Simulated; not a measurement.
zinc blende InP, (001) cell, strained to CdS (held in plane at the lattice of CdS): strain -0.56 and -0.56 % in plane, +0.56 % along the normal after relaxing.

```yaml
crystal:
  lattice:
    - [4.19022, 0.00000, 0.00000]
    - [0.00000, 4.19022, 0.00000]
    - [0.00000, 0.00000, 5.99241]
  atoms:
    - { symbol: In, position: [0.00000, 0.00000, 0.00000] }
    - { symbol: P, position: [0.50000, 0.00000, 0.25000] }
    - { symbol: In, position: [0.50000, 0.50000, 0.50000] }
    - { symbol: P, position: [0.00000, 0.50000, 0.75000] }
```

Values marked by level come from PBE (plane waves to 420 eV, PAW); HSE06 (plane waves to 420 eV, PAW). Geometries and values that name no level are of the first. Scalar-relativistic, without spin–orbit coupling; PBE gaps are too small against experiment. Its k-point mesh 7×7×5, Fermi–Dirac width 0.01 eV. HSE06 ran on meshes of its own (5×5×4); its edges and gaps are taken over the mesh and over extra points off it, mostly where PBE has its edges.

All levels ran on one geometry.

| level | mesh | gap (eV) | valence edge over the mean potential (eV) | conduction edge (eV) |
|---|---|---|---|---|
| PBE | 7×7×5 | 0.46 | 3.28 | 3.73 |
| HSE06 | 5×5×4 | ? | ? | ? |

What belongs in the gaps?


- HSE06, gap (eV): 1.21
- HSE06, valence edge over the mean potential (eV): 2.86
- HSE06, conduction edge (eV): 4.07
